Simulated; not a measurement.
Step by step: energy of the reaction between neutral defects in TiN (rock salt, Fm-3m)

We look at the energy of the reaction between neutral defects in TiN (rock salt, Fm-3m). Reaction: cell B + cell C → cell A + 32 TiN (rock salt). A negative value means that the right-hand side lies lower.

A: a supercell of 64 sites of TiN (rock salt, Fm-3m) with one empty Ti site amid 6 N; N off the lattice sites (1 N at 1.31 Å); the closest two of these centres are 1.2 Å apart; partly filled levels (a metallic host or states in the gap) with PBE; an odd number of electrons; spin state with PBE: no moments.

B: a supercell of 64 sites of TiN (rock salt, Fm-3m) with N off the lattice sites (1 N at 1.33 Å); partly filled levels (a metallic host or states in the gap) with PBE; an odd number of electrons; spin state with PBE: no moments.

C: a supercell of 64 sites of TiN (rock salt, Fm-3m) with one empty Ti site amid 6 N; partly filled levels (a metallic host or states in the gap) with PBE; spin state with PBE: run without spin.

Method: PAW, neutral cells at 0 K with nuclei at rest, on structures from PBE. The program runs with its default PAW set. Other levels take these structures. The lattices are those relaxed with PBE, so at other levels the solids can be strained. Larger cells are relaxed from a start prepared with the learned potential CHGNet, on a coarser mesh till forces fall under 0.03 eV/Å, which some starts already meet. A dispersion term (D3(BJ), or D4 for r2SCAN) was computed beside these levels and is taken off wherever the name lacks it. Cell A has symmetry P4mm and got no random move, so less symmetric positions, which may lie lower, weren't tried. Cell B has symmetry R-3m and got no random move, so less symmetric positions, which may lie lower, weren't tried. Cell C has symmetry Pm-3m and got no random move, so less symmetric positions, which may lie lower, weren't tried.

Total energies of the cells in eV, at zero smearing width. They compare only within one column; the weights balance every element.

| cell | atoms | weight | r2SCAN |
|---|---|---|---|
| A: TiN:N_i + V_Ti | 64 | +1 | -90451.54744 |
| B: TiN:N_i | 65 | −1 | -92958.64056 |
| C: TiN:V_Ti | 63 | −1 | -90070.39527 |
| TiN (rock salt) | 64 | +1 | -92578.05654 |

r2SCAN: (-90451.54744) − (-92958.64056) − (-90070.39527) + (-92578.05654) = -0.568 eV.

What follows from the r2SCAN value: Per mole of the reaction as written, -0.568 eV × 96.485 = -54.8 kJ.
